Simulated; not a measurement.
zinc blende GaN, (001) cell (GaN held in this type, which need not be the stable form), on its own PBE lattice.

```xyz
4
Lattice="3.2163 0.0000 0.0000 0.0000 3.2163 0.0000 0.0000 0.0000 4.5485" Properties=species:S:1:pos:R:3 pbc="T T T"
Ga     0.0000     0.0000     0.0000
N      1.6082     0.0000     1.1371
Ga     1.6082     1.6082     2.2743
N      0.0000     1.6082     3.4114
```

Methods: PBE (plane waves to 420 eV, PAW); r2SCAN (plane waves to 500 eV, PAW); PBE with spin-orbit coupling (plane waves to 420 eV, PAW); HSE06 (plane waves to 420 eV, PAW); HSE06 with spin-orbit coupling (plane waves to 420 eV, PAW). Geometries and values that name no level are of the first. Values not marked SOC have no spin–orbit coupling; PBE gaps are too small against experiment. Its k-point mesh 10×10×7, Fermi–Dirac width 0.01 eV. HSE06 ran on meshes of its own (6×6×5, 5×5×4); its edges and gaps are taken over the mesh and over extra points off it, mostly where PBE has its edges.

All levels ran on one geometry.

```
level         mesh  gap (eV)  valence edge over the mean potential (eV)  conduction edge (eV)
---------  -------  --------  -----------------------------------------  --------------------
PBE        10×10×7      1.54                                       4.10                  5.64
r2SCAN     10×10×7      1.94                                       3.83                  5.77
HSE06        6×6×5      2.75                                       3.29                  6.04
PBE+SOC    10×10×7      1.54                                       4.11                  5.64
HSE06+SOC    5×5×4      2.75                                       3.30                  6.05
```

How far does the split-off band lie under the valence top at Γ?

0.01 eV (PBE+SOC), 0.02 eV (HSE06+SOC).
